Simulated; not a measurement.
## BeO: point defects

The reference is a 32-atom supercell of BeO in the wurtzite structure (space group P6_3mc, No. 186; a = 2.712 Å, c = 4.405 Å) at its relaxed geometry.

One neutral defect a cell, atoms relaxed at fixed cell.

All numbers come from PBE, PAW, 420 eV (no spin-orbit coupling).

Candidates:
(a) Li interstitial (started 1.58 Å from the nearest host atom)
(b) V on a Be site
(c) Ba on a Be site

### Question
Order them by total moment of the cell, highest first.

### Answer
(b) V on a Be site (3.0 μB), (a) Li interstitial (started 1.58 Å from the nearest host atom) (1.0 μB), (c) Ba on a Be site (0.0 μB)

Other magnetic orders, which the real material may have, were not ruled out. In so small a cell the defect repeats every few ångströms: this is an ordered compound, not a dilute defect. Seeded moments were not kept for Ba on a Be site.
